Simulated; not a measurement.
## A computed series for Mg2Sn: pressure series

Base system: Mg₂Sn (space group Fm-3m, No. 225; a = 6.746 Å).

Cell and atoms are relaxed at each pressure.

All numbers come from Kohn–Sham DFT with the PBEsol functional, run with PAW and 420 eV plane waves, without spin-orbit coupling.

Notes on the quantities. enthalpy: H = E + PV relative to the base's energy.

```tsv
case	enthalpy	density	shortest interatomic distance
base	–	3.62 g/cm³	2.921 Å
pressure −2 GPa	-0.33 eV/atom	[?]	2.971 Å
pressure −1 GPa	-0.16 eV/atom	3.53 g/cm³	[?]
pressure 0.9 GPa	+0.14 eV/atom	3.69 g/cm³	2.902 Å
pressure 2.1 GPa	+0.33 eV/atom	3.78 g/cm³	2.879 Å
pressure 4.5 GPa	+0.69 eV/atom	3.95 g/cm³	2.838 Å
pressure 9 GPa	+1.32 eV/atom	4.21 g/cm³	2.778 Å
pressure 15 GPa	+2.12 eV/atom	4.50 g/cm³	2.716 Å
pressure 22.5 GPa	+3.05 eV/atom	4.82 g/cm³	2.656 Å
pressure 30 GPa	+3.93 eV/atom	5.09 g/cm³	2.608 Å
```

Q: Complete the table.

A: 
- pressure −2 GPa, density: 3.44 g/cm³
- pressure −1 GPa, shortest interatomic distance: 2.945 Å

Load acts through the strain it causes; cell and atoms are relaxed under it. No phonon test of stability was made. Competing high-pressure phases were not computed.
